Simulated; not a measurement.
Base system: SnTe in the rock salt structure (space group Fm-3m, No. 225; a = 6.409 Å). Axes: x, y, z lie along the cube axes.

Method: DFT with PBE, PAW potentials and a 420 eV plane-wave cutoff, scalar-relativistic without spin-orbit coupling, earlier PAW set.

Before the change:

| Property | Result |
|---|---|
| Shortest interatomic distance | 3.205 Å |

Modification: uniaxial strain ε_zz = +0.88 %, all other strain components held at zero, atoms relaxed at fixed cell.

Predict the new energy relative to the base.

The energy increases by 0.9 meV/atom.

Estimate the effect on the stress.

The stress (xx, yy, zz, yz, xz, xy; compression positive) amounts to (-0.02, -0.02, -0.95, 0.00, 0.00, 0.00) GPa.

How does this affect the shortest interatomic distance?

The shortest interatomic distance is still 3.205 Å.

No phonon test of stability was made.
